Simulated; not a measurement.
# Step by step: energy of the reaction between neutral defects in Si (diamond, Fd-3m)

This concerns the energy of the reaction between neutral defects in Si (diamond, Fd-3m). Reaction: cell B + 1/2 H2 (gas) → cell A. Negative: the products are lower in energy.

A: a supercell of 64 sites of Si (diamond, Fd-3m) with O off the lattice sites (2 Si at 1.63–1.67 Å); H off the lattice sites (2 Si at 1.59–1.67 Å); the closest two of these centres are 2.4 Å apart; an odd number of electrons; spin state with PBE: no moments, so the odd electron is shared equally between the two spins, whereas an isolated neutral centre with an odd number of electrons has an unpaired spin. The energy below holds for this state without moments.

B: a supercell of 64 sites of Si (diamond, Fd-3m) with O off the lattice sites (2 Si at 1.62 Å); spin state with PBE: run without spin.

The program with PAW potentials; structures come from PBE relaxations, nuclei static, no net charge. The program runs with its default PAW set. Other levels take these structures. The lattices are those relaxed with PBE, so at other levels the solids can be strained. Larger cells are relaxed from a start prepared with the learned potential CHGNet till forces fall under 0.03 eV/Å, which some starts already meet. A dispersion term (D3(BJ), or D4 for r2SCAN) was computed beside these levels and is taken off wherever the name lacks it. Cell B has symmetry R-3m within 0.02 Å and got no random move, so less symmetric positions, which may lie lower, weren't tried.

Total energies of the cells in eV, at zero smearing width. They compare only within one column; the weights balance every element.

```json
[
 {"cell": "A: Si:H_i + O_i", "atoms": "66", "weight": "+1", "r2SCAN": "-41483.50854"},
 {"cell": "B: Si:O_i", "atoms": "65", "weight": "−1", "r2SCAN": "-41468.76882"},
 {"cell": "H2 (gas)", "atoms": "2", "weight": "−1/2", "r2SCAN": "-31.88989"}
]
```

r2SCAN: (-41483.50854) − (-41468.76882) − 1/2 × (-31.88989) = 1.205 eV.

What follows from the r2SCAN value: Per mole of the reaction as written, 1.205 eV × 96.485 = 116.3 kJ.
